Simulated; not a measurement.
The parent structure is AlN in the zinc blende structure (space group F-43m, No. 216; a = 4.403 Å). Axes: x, y, z lie along the cube axes.

All numbers come from PBE (PAW, no SOC).

For the base:

Valence-band top at Γ: 0.00, 0.00, 0.00 eV

One thing is altered: uniaxial strain ε_zz = −2.50 %, all other strain components held at zero; the atoms relax in the strained cell.

### Question
How does this affect the hole mass, valence-band top at Γ and energy relative to the base?

### Answer
The hole mass is 0.32 mₑ along z, 1.4 mₑ across (at Γ); the valence-band top at Γ (three highest levels, from the VBM) becomes 0.00, -0.10, -0.10 eV (base: 0.00, 0.00, 0.00 eV); the energy rises by 5.9 meV/atom.

The levels and masses belong to the bands next to the band gap. Masses are band curvatures over ±0.01 Å⁻¹ around the edge. Whether these cells are dynamically stable was not tested. This is not the structure that AlN has at room temperature and ambient pressure.
